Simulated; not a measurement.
A structure of WSe2 on MoSe2 (MoSe2 trigonal-prismatic (1H); WSe2 trigonal-prismatic (1H); facing atoms over hollows or bridges; layers strained to one cell) off equilibrium:

```
CELL_PARAMETERS angstrom
      3.28228     0.00000     0.00000
     -1.64114     2.84254     0.00000
      0.00000     0.00000    27.80000
ATOMIC_POSITIONS crystal
  Se 0.66667 0.33333 0.32374
  Mo 0.33333 0.66667 0.38381
  Se 0.66667 0.33333 0.44388
  Se 0.00000 0.00000 0.55540
  W  0.66667 0.33333 0.61583
  Se 0.00000 0.00000 0.67626
```

Level of theory: PBE+D3(BJ) (plane waves to 420 eV, PAW). Scalar-relativistic, without spin–orbit coupling; the runs are not spin-polarised. Its k-point mesh 12×12×1, Fermi–Dirac width 0.01 eV. A dipole correction is on.

Task: What forces act on the atoms (eV/Å, in the order given)?

Result: 
```tsv
atom	Fx	Fy	Fz
Se1	0.000	0.000	-0.075
Mo2	0.000	0.000	0.050
Se3	0.000	0.000	0.064
Se4	0.000	0.000	-0.108
W5	0.000	0.000	-0.018
Se6	0.000	0.000	0.086
```
